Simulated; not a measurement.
## How far PBE and r2SCAN part for CdGeAs2, electrons 3.0×10^21 cm⁻³

The parent structure is CdGeAs2 in the chalcopyrite structure (space group I-42d, No. 122; a = 6.0473 Å, c = 11.4897 Å).

(Cell as relaxed with PBE.)

Levels (PAW): PBE (420 eV, scalar-relativistic without spin-orbit coupling); r2SCAN (500 eV, no SOC).

Each level relaxes its own structure.

| base | PBE | r2SCAN |
|---|---|---|
| volume per atom | 26.26 Å³ | 25.26 Å³ |
| lattice parameter a | 6.047 Å | 5.981 Å |

Modification: electrons 3.0×10^21 cm⁻³, on a uniform background at fixed cell.

| quantity | PBE | r2SCAN |
|---|---|---|
| Fermi level relative to the doped band's edge (positive inside the band; to 0.05 eV) | +1.00 eV | +1.30 eV |
| largest internal atomic displacement | 0.013 Å | 0.016 Å |

PBE's Fermi level from band edge lies 0.30 eV below r2SCAN's. The two edges are not the same kind of state: PBE inverts the bands at Γ, where its lowest empty level is valence-like (it curves downwards in the plane) and the conduction-like level lies about 0.2 eV lower in the undoped cell. The difference therefore reflects the band order as well as the filling, and PBE's edge, read on the k-mesh, is not the true band minimum. Neither level is exact; r2SCAN is the comparison here, not a measurement.

Carriers are added with a uniform compensating background; total energy and stress of such cells depend on the potential's zero and are not compared; many-body gap narrowing is missing at this level. Whether these cells are dynamically stable was not tested. The zero or small gap of CdGeAs2 can change with the level of theory. Gaps are not compared: PBE's highest filled level falls on the mesh point next to Γ, so its gap depends on the k-mesh.
